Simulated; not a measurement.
**Contacts to C-dia (111, C face)**

Plane-wave PAW runs of the program at PBE, 420 eV, without spin–orbit coupling and spin-polarised for magnetic metals alone: periodic stacks cut from bulk faces, the metal strained to the host, one local minimum each, barriers from the potential line-up. The diamond is cut in two ways: its surface atoms have three broken bonds each before contact in row 3, but one each in rows 4 to 6. PBE gaps are too small, so electron and hole barriers sum to less than measured.

| metal face | host face | atoms; faces of host | metal; metal's strain (%) |
|---|---|---|
| (1) Al (111) | C-dia (111) | 68; C/C | Al/Al; +2.0 |
| (2) Au (111) | C-dia (111) | 68; C/C | Au/Au; -0.8 |
| (3) Co (001) | C-dia (111) | 20; C/C | Co/Co; +1.3 |
| (4) Cu (111) | C-dia (111) | 19; C/C | Cu/Cu; -1.6 |
| (5) Mo (111) | C-dia (111) | 52; C/C | Mo/Mo; -2.1 |
| (6) Ni (111) | C-dia (111) | 19; C/C | Ni/Ni; +1.5 |
| (7) Pd (111) | C-dia (111) | 68; C/C | Pd/Pd; +4.6 |
| (8) Pt (111) | C-dia (111) | 68; C/C | Pt/Pt; +3.9 |

Estimate the barriers, and say how widely the hole barrier spreads over these metals and faces.


```
metal face      host face  atoms; faces of host | metal; metal's strain (%)  hole barrier (eV)  electron barrier (eV)
------------  -----------  ------------------------------------------------  -----------------  ---------------------
(1) Al (111)  C-dia (111)                             68; C/C | Al/Al; +2.0               0.59                   3.53
(2) Au (111)  C-dia (111)                             68; C/C | Au/Au; -0.8               0.68                   3.44
(3) Co (001)  C-dia (111)                             20; C/C | Co/Co; +1.3               0.68                   3.45
(4) Cu (111)  C-dia (111)                             19; C/C | Cu/Cu; -1.6               0.15                   3.98
(5) Mo (111)  C-dia (111)                             52; C/C | Mo/Mo; -2.1               0.80                   3.33
(6) Ni (111)  C-dia (111)                             19; C/C | Ni/Ni; +1.5               0.41                   3.72
(7) Pd (111)  C-dia (111)                             68; C/C | Pd/Pd; +4.6               0.60                   3.53
(8) Pt (111)  C-dia (111)                             68; C/C | Pt/Pt; +3.9               0.50                   3.63
```

The hole barrier spans 0.65 eV, from 0.15 to 0.80 eV.
